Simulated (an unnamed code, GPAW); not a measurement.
**SrGe₂Ir₂ (I4/mmm, 5 atoms in the cell) computed with different codes at matched settings**

Self-consistent single point.

```yaml
crystal:
  lattice:
    - [-2.10214, 2.10214, 5.40077]
    - [2.10214, -2.10214, 5.40077]
    - [2.10214, 2.10214, -5.40077]
  atoms:
    - { symbol: Sr, position: [0.00000, 0.00000, 0.00000] }
    - { symbol: Ge, position: [0.36871, 0.36871, 0.00000] }
    - { symbol: Ge, position: [0.63129, 0.63129, 0.00000] }
    - { symbol: Ir, position: [0.25000, 0.75000, 0.50000] }
    - { symbol: Ir, position: [0.75000, 0.25000, 0.50000] }
```

Shared settings, as the unnamed code writes them: kpoints.mp_grid.grid = 6 6 6; scf.occupations.method = gaussian; scf.occupations.width = 0.136 eV. Potentials and cutoffs stand in the table.

```csv
code,model,pressure (GPa),largest force (eV/Å),cutoff
unnamed code,"PBEsol, PAW files made with PBE",-2.46,0.100,420 eV
GPAW,"PBEsol, GPAW PAW datasets PBEsol (made by gpaw-setup)",-2.19,0.117,550 eV
```

On the unnamed code's run: spin-orbit coupling is off. Spin polarisation is off.

The spread over the programs that give each value: pressure within 0.27 GPa; largest force within 0.017 eV/Å.

The unnamed code's pressure is given at a fixed set of plane waves, as the other plane-wave codes print theirs; with its correction for the finite basis it is -2.40 GPa.

On the base mesh (7 7 7) the same programs gave: the unnamed code pressure -2.45 GPa, largest force 0.130 eV/Å; GPAW pressure -2.19 GPa, largest force 0.148 eV/Å. The force thus shifts more with the mesh than between the codes, and isn't converged at 6 6 6.

The starting cell comes from a database of computed structures (which also holds hypothetical and non-ambient phases and stackings), without a prior relaxation at this level.

Left out of this page: CP2K (on another mesh); Elk (not drawn, or without a comparable value); SIESTA (unsound by tests on forces, stress, charge or solver warnings).

Keys are those of the unnamed code.
